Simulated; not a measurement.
System: TeO₂ (P2₁2₁2₁, No. 19). Method: rVV10 (PAW).

Run with plane-wave cutoff 520 eV, 8×8×4 k mesh (along the axes of the cell as run), Fermi–Dirac smearing 0.01 eV, scalar-relativistic PAW data made under PBE.

Computed at the level's own relaxed cell.

**Question.** What does this level give for the direct gap at Γ, band gap, volume per atom, smallest direct gap on the k points sampled and bulk modulus?

**Answer.** 
- direct gap at Γ: 3.77 eV
- band gap: 2.85 eV
- volume per atom: 15.56 Å³/atom
- smallest direct gap on the k points sampled: 2.93 eV
- bulk modulus: 31.2 GPa

Note: the bulk modulus comes from volumes at which shape and atoms were relaxed.

Spin–orbit coupling is not included.
